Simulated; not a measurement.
Consider the energy of one form of K over another. The value is E(A) − E(B), in meV per atom.

A: K (diamond, Fd-3m), 2 atoms in the cell; this is a structure built by hand that this text hasn't matched to a measured one, k-point mesh 12×12×12 on the run's own vectors.
```xyz
2
Lattice="0.0000 4.8422 4.8422 4.8422 0.0000 4.8422 4.8422 4.8422 0.0000" Properties=species:S:1:pos:R:3 pbc="T T T"
K      0.0000     0.0000     0.0000
K      2.4211     2.4211     2.4211
```

B: K (bcc, Im-3m), 1 atom in the cell, k-point mesh 16×16×16 on the run's own vectors.
```
K
1.0
   -2.64294     2.64294     2.64294
    2.64294    -2.64294     2.64294
    2.64294     2.64294    -2.64294
K
1
Direct
  0.00000   0.00000   0.00000
```

All numbers come from an electronic-structure code, plane waves with PAW, the program's default PAW set, cutoff 500 eV. The structures are at rest with PBE; other levels are single points on them. Neutral cells; Fermi-Dirac smearing of at most 0.10 eV in the solids, energies taken to zero width. The lattices are those relaxed with PBE, so at other levels the solids can be strained. A dispersion term (D3(BJ), or D4 for r2SCAN) was computed beside these levels and is taken off wherever the name lacks it. Nuclei at rest; no vibrational terms. No phonons were computed, so the higher form may be unstable once its symmetry is let go.

Question: Predict the value from r2SCAN.

Answer: 342 meV/atom for A less B, so K (bcc, Im-3m) (B) lies lower.
